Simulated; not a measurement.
A structure of MoTe2 on SiC(0001):H-slab (MoTe2 trigonal-prismatic (1H); layers strained to one cell) off equilibrium:

```xyz
41
Lattice="6.1735 0.0000 0.0000 -3.0868 5.3464 0.0000 0.0000 0.0000 32.3710" Properties=species:S:1:pos:R:3 pbc="T T T"
C      0.0000     1.7821    10.1000
C     -1.5434     4.4554    10.1000
C      3.0868     1.7821    10.1000
C      1.5434     4.4554    10.1000
Si     1.5434     0.8911    10.7403
Si     0.0000     3.5643    10.7403
Si     4.6301     0.8911    10.7403
Si     3.0868     3.5643    10.7403
C      1.5434     0.8911    12.6303
C      0.0000     3.5643    12.6303
C      4.6301     0.8911    12.6303
C      3.0868     3.5643    12.6303
Si     0.0000     0.0000    13.2705
Si    -1.5434     2.6732    13.2705
Si     3.0868     0.0000    13.2705
Si     1.5434     2.6732    13.2705
C      0.0000     0.0000    15.1605
C     -1.5434     2.6732    15.1605
C      3.0868     0.0000    15.1605
C      1.5434     2.6732    15.1605
Si     0.0000     1.7821    15.8008
Si    -1.5434     4.4554    15.8008
Si     3.0868     1.7821    15.8008
Si     1.5434     4.4554    15.8008
H      0.0000     1.7821     9.0000
H     -1.5434     4.4554     9.0000
H      3.0868     1.7821     9.0000
H      1.5434     4.4554     9.0000
H      0.0000     1.7821    17.2508
H     -1.5434     4.4554    17.2508
H      3.0868     1.7821    17.2508
H      1.5434     4.4554    17.2508
Te     4.1157     0.0000    19.7508
Te     4.1157     3.5643    19.7508
Te     1.0289     1.7821    19.7508
Mo     2.0578     3.5643    21.5608
Mo     5.1446     1.7821    21.5608
Mo    -1.0289     5.3464    21.5608
Te     4.1157     0.0000    23.3708
Te     4.1157     3.5643    23.3708
Te     1.0289     1.7821    23.3708
```

Method: PBE+D3(BJ) (plane waves to 420 eV, PAW). Scalar-relativistic, without spin–orbit coupling; the runs are not spin-polarised. Its k-point mesh 5×5×1, Fermi–Dirac width 0.01 eV. A dipole correction is on.

Q: What forces act on the atoms (eV/Å, in the order given)?

A: 
```csv
atom,Fx,Fy,Fz
C1,0.000,0.000,0.903
C2,0.000,0.000,0.903
C3,0.000,0.000,0.903
C4,0.000,0.000,0.903
Si5,0.001,-0.001,-0.694
Si6,0.000,0.000,-0.697
Si7,0.000,0.001,-0.694
Si8,-0.001,0.000,-0.694
C9,0.000,-0.001,0.135
C10,0.000,0.000,0.143
C11,0.001,0.001,0.135
C12,-0.001,0.000,0.135
Si13,0.000,0.000,-0.140
Si14,-0.006,0.002,-0.143
Si15,0.005,0.005,-0.143
Si16,0.002,-0.006,-0.143
C17,0.000,0.000,0.286
C18,-0.012,0.001,0.297
C19,0.007,0.010,0.297
C20,0.005,-0.011,0.297
Si21,-0.065,-0.001,-1.393
Si22,0.032,0.057,-1.393
Si23,0.000,0.000,-1.347
Si24,0.033,-0.056,-1.393
H25,0.000,0.000,-0.050
H26,0.000,0.000,-0.050
H27,0.000,0.000,-0.050
H28,0.000,0.000,-0.050
H29,-0.088,0.004,0.742
H30,0.047,0.074,0.742
H31,0.000,0.000,0.862
H32,0.041,-0.078,0.742
Te33,-0.048,0.083,0.417
Te34,-0.048,-0.083,0.417
Te35,0.096,0.000,0.417
Mo36,0.002,-0.002,0.012
Mo37,-0.002,-0.001,0.012
Mo38,0.000,0.002,0.012
Te39,0.000,0.001,-0.215
Te40,-0.001,-0.001,-0.215
Te41,0.001,0.000,-0.215
```
